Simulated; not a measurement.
## GeIr (Pnma, No. 62)

These are r²SCAN (plane waves, PAW) values and carry that method's errors.

Settings: plane-wave cutoff 500 eV, 8×12×6 k mesh (along the axes of the cell as run), Fermi–Dirac smearing 0.05 eV, no spin polarisation, scalar-relativistic PAW data made under PBE.

Cell (relaxed at this level):

Space group Pnma (No. 62); a = 5.5630 Å, b = 3.5886 Å, c = 6.2707 Å, α = 90.00°, β = 90.00°, γ = 90.00°

```
atom  site  symmetry       x       y       z
----  ----  --------  ------  ------  ------
Ge      4c       .m.  0.1936  0.2500  0.4208
Ir      4c       .m.  0.0005  0.2500  0.7902
```

```json
{
 "band_gap": "none"
}
```

Spin–orbit coupling is not included.

The computed numbers hold no vibrational or temperature effects.
